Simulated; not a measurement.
**A computed series for SrHfO3: carrier doping**

Base system: SrHfO3 in the cubic perovskite structure (space group Pm-3m, No. 221; a = 4.106 Å).

Carriers are added at fixed cell with a uniform background; the Fermi–Dirac width is that of 300 K.

Method: PBEsol, spin-orbit coupling left out. All runs are non-spin-polarised; magnetism, which holes in flat O 2p bands can cause, was not tested.

Notes on the quantities. Fermi level from band edge: Fermi level relative to the doped band's edge (positive inside the band; to 0.05 eV).

```tsv
variant	gap between the host's bands	Fermi level from band edge
undoped	3.72 eV	–
electrons 3.0×10^21 cm⁻³	3.82 eV	+0.50 eV
electrons 5.0×10^21 cm⁻³	3.88 eV	…
electrons 7.0×10^21 cm⁻³	…	+0.85 eV
electrons 2.0×10^22 cm⁻³	4.06 eV	+1.35 eV
holes 3.0×10^21 cm⁻³	3.87 eV	+0.10 eV
holes 5.0×10^21 cm⁻³	…	+0.15 eV
holes 7.0×10^21 cm⁻³	4.06 eV	+0.20 eV
holes 2.0×10^22 cm⁻³	4.66 eV	+0.40 eV
```

### Question
Fill in the withheld entries from the trend.

### Answer

- electrons 5.0×10^21 cm⁻³, Fermi level from band edge: +0.75 eV
- electrons 7.0×10^21 cm⁻³, gap between the host's bands: 3.92 eV
- holes 5.0×10^21 cm⁻³, gap between the host's bands: 3.97 eV

Charged cell with a jellium background: band edges are those of the host's band count, energies are not comparable with the neutral cell, and many-body gap narrowing is missing. Spin-orbit coupling, missing from the scalar runs, can matter with Hf. Stability against distortions was not tested. Many cubic perovskites are stable only at high temperature; tilts and polar distortions were not tested.
